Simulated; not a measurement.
Starting geometry of a relaxation of a model of amorphous B₂₆Li₆O₄₂, as a machine-learned potential (CHGNet) left it. It is a model cell: composition and starting density were chosen by hand, and all elements were melted together.

```yaml
crystal:
  lattice:
    - [9.54719, 0.00000, 0.00000]
    - [0.00000, 9.54719, 0.00000]
    - [0.00000, 0.00000, 9.54719]
  atoms:
    - { symbol: B, position: [0.67520, 0.95829, 0.65312] }
    - { symbol: B, position: [0.67659, 0.93113, 0.17306] }
    - { symbol: B, position: [0.46672, 0.35602, 0.60993] }
    - { symbol: B, position: [0.14904, 0.09866, 0.65788] }
    - { symbol: B, position: [0.98839, 0.80289, 0.38805] }
    - { symbol: B, position: [0.68042, 0.29247, 0.07325] }
    - { symbol: B, position: [0.28715, 0.10193, 0.88213] }
    - { symbol: B, position: [0.32474, 0.88890, 0.34742] }
    - { symbol: B, position: [0.90970, 0.56014, 0.25814] }
    - { symbol: B, position: [0.30410, 0.12964, 0.25793] }
    - { symbol: B, position: [0.67272, 0.21155, 0.67504] }
    - { symbol: B, position: [0.81499, 0.71742, 0.06920] }
    - { symbol: B, position: [0.51996, 0.81288, 0.49246] }
    - { symbol: B, position: [0.12935, 0.71545, 0.58087] }
    - { symbol: B, position: [0.85178, 0.04358, 0.31980] }
    - { symbol: B, position: [0.87551, 0.16798, 0.99397] }
    - { symbol: B, position: [0.79644, 0.59117, 0.86345] }
    - { symbol: B, position: [0.88001, 0.28947, 0.23183] }
    - { symbol: B, position: [0.26544, 0.27677, 0.46552] }
    - { symbol: B, position: [0.01986, 0.55422, 0.73965] }
    - { symbol: B, position: [0.45032, 0.02905, 0.07636] }
    - { symbol: B, position: [0.35412, 0.52777, 0.10579] }
    - { symbol: B, position: [0.88808, 0.08688, 0.74629] }
    - { symbol: B, position: [0.55675, 0.49967, 0.95829] }
    - { symbol: B, position: [0.42818, 0.66381, 0.31123] }
    - { symbol: B, position: [0.24218, 0.49041, 0.61451] }
    - { symbol: Li, position: [0.28609, 0.41945, 0.86825] }
    - { symbol: Li, position: [0.13726, 0.30448, 0.05256] }
    - { symbol: Li, position: [0.55035, 0.26570, 0.31436] }
    - { symbol: Li, position: [0.94872, 0.85057, 0.80156] }
    - { symbol: Li, position: [0.39609, 0.06898, 0.60195] }
    - { symbol: Li, position: [0.15506, 0.43833, 0.29570] }
    - { symbol: O, position: [0.90326, 0.17524, 0.33085] }
    - { symbol: O, position: [0.72767, 0.31672, 0.20668] }
    - { symbol: O, position: [0.21708, 0.15889, 0.54706] }
    - { symbol: O, position: [0.02581, 0.69107, 0.68451] }
    - { symbol: O, position: [0.32371, 0.76119, 0.28306] }
    - { symbol: O, position: [0.52686, 0.69119, 0.41506] }
    - { symbol: O, position: [0.41546, 0.91185, 0.46234] }
    - { symbol: O, position: [0.13327, 0.47011, 0.72993] }
    - { symbol: O, position: [0.73001, 0.18290, 0.99397] }
    - { symbol: O, position: [0.80065, 0.95499, 0.71864] }
    - { symbol: O, position: [0.42721, 0.56068, 0.97813] }
    - { symbol: O, position: [0.25318, 0.99827, 0.29036] }
    - { symbol: O, position: [0.54966, 0.92867, 0.10704] }
    - { symbol: O, position: [0.59862, 0.33416, 0.66481] }
    - { symbol: O, position: [0.95654, 0.66709, 0.34493] }
    - { symbol: O, position: [0.09763, 0.81583, 0.48282] }
    - { symbol: O, position: [0.37741, 0.44580, 0.67633] }
    - { symbol: O, position: [0.25426, 0.23034, 0.92101] }
    - { symbol: O, position: [0.37741, 0.01092, 0.95712] }
    - { symbol: O, position: [0.42737, 0.28118, 0.49125] }
    - { symbol: O, position: [0.24901, 0.24878, 0.31193] }
    - { symbol: O, position: [0.65744, 0.56097, 0.87590] }
    - { symbol: O, position: [0.89378, 0.51107, 0.79703] }
    - { symbol: O, position: [0.92474, 0.92388, 0.34943] }
    - { symbol: O, position: [0.61820, 0.83837, 0.59384] }
    - { symbol: O, position: [0.24870, 0.64123, 0.57844] }
    - { symbol: O, position: [0.71052, 0.02832, 0.27364] }
    - { symbol: O, position: [0.84118, 0.71842, 0.92594] }
    - { symbol: O, position: [0.83756, 0.59216, 0.13648] }
    - { symbol: O, position: [0.01119, 0.07225, 0.65989] }
    - { symbol: O, position: [0.94439, 0.42294, 0.28439] }
    - { symbol: O, position: [0.93552, 0.08385, 0.89548] }
    - { symbol: O, position: [0.77375, 0.83265, 0.13773] }
    - { symbol: O, position: [0.80830, 0.21083, 0.71089] }
    - { symbol: O, position: [0.24385, 0.03876, 0.75586] }
    - { symbol: O, position: [0.43627, 0.54715, 0.23071] }
    - { symbol: O, position: [0.20581, 0.41109, 0.49113] }
    - { symbol: O, position: [0.22441, 0.48100, 0.10379] }
    - { symbol: O, position: [0.42381, 0.13741, 0.17394] }
    - { symbol: O, position: [0.94882, 0.24336, 0.09457] }
    - { symbol: O, position: [0.57458, 0.37124, 0.01945] }
    - { symbol: O, position: [0.60024, 0.08407, 0.64448] }
```

Calculation: PBE, scalar-relativistic without spin-orbit coupling (plane waves to 420 eV, PAW). Sampling: the zone centre alone; Fermi-Dirac width 0.02 eV; no spin polarisation. The cell may change its volume and shape.

Bonds are counted up to B-B 1.97 Å, B-Li 2.35 Å, B-O 1.72 Å, Li-Li 2.86 Å, Li-O 2.58 Å, O-O 1.58 Å. Two cations that share two anions don't count as bonded, nor two that share one unless they lie closer than B-B 1.80 Å, B-Li 2.29 Å, Li-Li 2.78 Å.

Question: What does the relaxation do?

Answer: The energy falls by 15 meV/atom in 57 steps, and the largest force component goes from 0.36 to 0.030 eV/Å. Self-consistency was reached. The volume changes by +1.0 %, to 878.6 Å³ (the energy change holds a step of up to some meV/atom where a fresh plane-wave basis is taken at the new cell). Stress components of up to 0.1 GPa stay. Mean coordination at one set of cut-offs (metal atoms count anions alone where O, N, F or Cl are present): B 3.15 to 3.15, Li 4.00 to 4.00, O 2.52 to 2.52.

Question: How do the atoms move (Å, apart from the cell's own change and a common shift)?

Answer: 
```
atom     dx     dy     dz
----  -----  -----  -----
O71   -1.47  -0.33  -0.34
O65   -0.97  -0.09  -0.35
O45   -0.52   0.64   0.42
Li29   0.05   0.89  -0.06
O54    0.24  -0.57   0.49
B21   -0.66   0.05  -0.04
O61   -0.33   0.25   0.47
O44    0.04  -0.13   0.60
O62    0.16   0.58  -0.12
O73   -0.23  -0.47   0.19
O35    0.47   0.19   0.22
O48   -0.50   0.11   0.17
O52    0.19   0.43  -0.17
B10   -0.42  -0.18   0.21
B24    0.02  -0.41   0.27
B2    -0.47   0.12  -0.03
B17    0.14  -0.22   0.41
O33    0.16  -0.15  -0.43
O56   -0.01  -0.22  -0.41
B12   -0.39   0.02   0.22
O47    0.39  -0.13  -0.14
O60   -0.02  -0.14   0.41
O57    0.37  -0.08  -0.15
O42    0.28   0.13  -0.24
O55    0.19  -0.04   0.31
Li28   0.30  -0.21  -0.02
O49    0.06   0.33  -0.15
Li27   0.12   0.07  -0.31
O50    0.12   0.10  -0.30
B6    -0.05  -0.33  -0.01
O58   -0.23   0.23  -0.09
B15    0.02  -0.15  -0.30
B8     0.22  -0.10   0.23
B14   -0.30   0.13   0.06
B13    0.30  -0.14  -0.02
O39    0.27  -0.14   0.11
B23    0.17   0.24  -0.13
O43    0.09  -0.24   0.19
B1     0.26   0.03  -0.17
Li30  -0.25   0.02   0.18
O70    0.05  -0.12   0.28
O38    0.24  -0.18  -0.02
B18    0.07  -0.09  -0.28
B3     0.08   0.27  -0.11
B4     0.19   0.22  -0.02
O64    0.14   0.10  -0.23
O37    0.25  -0.07   0.10
O63    0.01  -0.03  -0.26
B25    0.23  -0.12   0.03
Li31   0.16  -0.19   0.06
O41    0.07  -0.23  -0.07
B19    0.19   0.14   0.05
O68    0.20  -0.14   0.02
O53    0.06  -0.05   0.23
O72    0.08   0.02  -0.22
O34    0.03  -0.15  -0.17
B26   -0.01   0.21  -0.07
O36   -0.18   0.05   0.11
B22    0.07  -0.16   0.13
O66    0.01   0.19   0.08
B7     0.02   0.01  -0.20
O74    0.15   0.00  -0.13
B16    0.10  -0.02  -0.18
O51   -0.04   0.01  -0.16
O59   -0.03  -0.12  -0.09
O40    0.07   0.11  -0.07
Li32  -0.04   0.02   0.14
O67   -0.02  -0.06  -0.11
B20    0.04   0.05   0.10
O69    0.02   0.11   0.03
B5     0.00  -0.06  -0.09
B11    0.03   0.10  -0.02
O46   -0.05   0.08   0.03
B9     0.03   0.02  -0.05
```
